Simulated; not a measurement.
Start of a relaxation of (BeS)7/(ZnO)7 zinc blende (110) superlattice on ZnO (ZnO held in this type, which need not be the stable form):

```
CELL_PARAMETERS angstrom
      3.26561     0.00000     0.00000
      0.00000     4.61815     0.00000
      0.00000     0.00000    23.86644
ATOMIC_POSITIONS crystal
  Be 0.00000 0.00000 0.00000
  S  0.50000 0.25000 0.00000
  Be 0.50000 0.50000 0.07444
  S  0.00000 0.75000 0.07444
  Be 0.00000 0.00000 0.14889
  S  0.50000 0.25000 0.14889
  Be 0.50000 0.50000 0.22333
  S  0.00000 0.75000 0.22333
  Be 0.00000 0.00000 0.29777
  S  0.50000 0.25000 0.29777
  Be 0.50000 0.50000 0.37221
  S  0.00000 0.75000 0.37221
  Be 0.00000 0.00000 0.44666
  S  0.50000 0.25000 0.44666
  Zn 0.50000 0.50000 0.51809
  O  0.00000 0.75000 0.51809
  Zn 0.00000 0.00000 0.58650
  O  0.50000 0.25000 0.58650
  Zn 0.50000 0.50000 0.65491
  O  0.00000 0.75000 0.65491
  Zn 0.00000 0.00000 0.72333
  O  0.50000 0.25000 0.72333
  Zn 0.50000 0.50000 0.79174
  O  0.00000 0.75000 0.79174
  Zn 0.00000 0.00000 0.86016
  O  0.50000 0.25000 0.86016
  Zn 0.50000 0.50000 0.92857
  O  0.00000 0.75000 0.92857
```

Calculation: PBE (plane waves to 420 eV, PAW). Spin–orbit coupling is left out. Its k-point mesh 7×5×1, Fermi–Dirac width 0.01 eV.

Held fixed: cell quantities a, b, angles; free forces relaxed under 0.02 eV/Å.

Problem. What does it relax into, and how much energy is released?

Solution. The energy falls by 1.906 eV, and the end has space group Pmm2, which the start had and the run cannot lower.

```
CELL_PARAMETERS angstrom
      3.26561     0.00000     0.00000
      0.00000     4.61815     0.00000
      0.00000     0.00000    23.72745
ATOMIC_POSITIONS crystal
  Be 0.00000 0.94996 0.99199
  S  0.50000 0.21443 0.00154
  Be 0.50000 0.45596 0.07540
  S  0.00000 0.71804 0.07183
  Be 0.00000 0.95301 0.14771
  S  0.50000 0.21523 0.14896
  Be 0.50000 0.45400 0.22333
  S  0.00000 0.71613 0.22333
  Be 0.00000 0.95301 0.29895
  S  0.50000 0.21523 0.29770
  Be 0.50000 0.45596 0.37126
  S  0.00000 0.71804 0.37483
  Be 0.00000 0.94996 0.45467
  S  0.50000 0.21443 0.44512
  Zn 0.50000 0.53382 0.51774
  O  0.00000 0.78733 0.51469
  Zn 0.00000 0.04196 0.58440
  O  0.50000 0.29076 0.58716
  Zn 0.50000 0.54370 0.65509
  O  0.00000 0.79391 0.65386
  Zn 0.00000 0.04179 0.72333
  O  0.50000 0.29185 0.72333
  Zn 0.50000 0.54370 0.79157
  O  0.00000 0.79391 0.79279
  Zn 0.00000 0.04196 0.86226
  O  0.50000 0.29076 0.85950
  Zn 0.50000 0.53382 0.92891
  O  0.00000 0.78733 0.93197
```
